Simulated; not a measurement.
Base system: SnSe in the rock salt structure (space group Fm-3m, No. 225; a = 6.0192 Å). Axes: x, y, z lie along the cube axes.

All numbers come from an electronic-structure code, r2SCAN, PAW, cutoff 500 eV, no spin-orbit coupling, earlier PAW set.

For the base:

```
Property                         Result
-----------------------------  --------
Pressure                       0.00 GPa
Shortest interatomic distance   3.010 Å
```

Modification: tensor shear ε_xz = −1.13 % (engineering shear γ = -0.0226); the atoms relax in the strained cell.

Question: Estimate the effect on the energy relative to the base.

Answer: The energy grows by 0.8 meV/atom.

Question: Predict the new pressure.

Answer: The pressure (mean of the normal stresses, compression positive) stays 0.00 GPa.

Question: What does the calculation give for the shortest interatomic distance after the change?

Answer: The shortest interatomic distance remains 3.010 Å.

Whether these cells are dynamically stable was not tested.
